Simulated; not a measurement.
Given:

```xyz
6
Lattice="3.3381 0.0000 0.0000 -1.6690 2.8397 0.0000 0.0000 0.0000 12.7862" Properties=species:S:1:pos:R:3 pbc="T T T"
W      1.6690     0.9445     9.5897
W      0.0000     1.8952     3.1966
Se     1.6690     0.9558     4.8704
Se     0.0000     1.8839    11.2635
Se     0.0000     1.8839     7.9159
Se     1.6690     0.9558     1.5228
```

No spin polarisation.

Computed with Kohn–Sham DFT with the PBE-D3(BJ) functional, run with PAW and 420 eV plane waves, spin-orbit coupling left out. Γ-centred 12×12×3 mesh, Fermi–Dirac width 0.05 eV.

Problem. Predict the gap character, hole mass and pressure.

Solution. The gap character comes out as indirect, Γ → Σ₀–Γ (47 % along). The hole mass comes out as 0.59 mₑ along x, 0.73 mₑ along y, 1.4 mₑ along z (at Γ) and the pressure (mean of the normal stresses, compression positive) comes out as -14.2 kbar.

Spin-orbit coupling, missing from the scalar runs, can matter with W. The cells carry an imposed strain or load. Masses are band curvatures over ±0.01 Å⁻¹ around the edge. Stability against distortions was not tested. The cell was made from WSe₂ (space group P6_3/mmc, No. 194; layered, stacked along the Cartesian z axis) by this change: uniaxial strain ε_xx = +1.80 %.
